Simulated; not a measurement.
Starting structure for a constructed model of the (111) surface of fcc Pd, a layer of Cu in place of the second plane (bottom of the slab: a bare face, its two planes held).

```
CELL_PARAMETERS angstrom
      2.78861     0.00000     0.00000
     -1.39431     2.41501     0.00000
      0.00000     0.00000    27.50000
ATOMIC_POSITIONS crystal
  Pd 0.33333 0.66667 0.29454
  Pd 0.66667 0.33333 0.37733
  Pd 0.00000 0.00000 0.46013
  Pd 0.33333 0.66667 0.54293
  Cu 0.66667 0.33333 0.62419
  Pd 0.00000 0.00000 0.70546
```

Calculation: PBE (plane waves to 420 eV, PAW).

Slab: 6 atoms, 11.3 Å thick at the start; k 15x15x1, smearing 0.1 eV, dipole-corrected; 2 atoms held, the rest relaxed; symmetry of the start imposed; no spin, no spin-orbit, no U. Held atoms (counted from 1): 1, 2.

Question: Which atoms move most when this structure relaxes, how far, and what energy is gained?

Answer: the energy falls by 0.098 eV. In PBE it is, or lies within 0.01 eV a 1x1 cell of, the lowest of the 2 structures of its composition computed so far; larger cells were not tried. Moves over a fifth of the largest (Å, atoms counted from 1):

| atom | Δx | Δy | Δz |
|---|---|---|---|
| Pd6 | 0.00 | 0.00 | -0.29 |
| Cu5 | 0.00 | 0.00 | -0.13 |

Path of the relaxation:

| step | E − E_final (eV) | largest force component (eV/Å) |
|---|---|---|
| 1 | 0.098 | 0.626 |
| 2 | 0.006 | 0.088 |
| 3 | 0.000 | 0.032 |
| 4 | 0.000 | 0.001 |
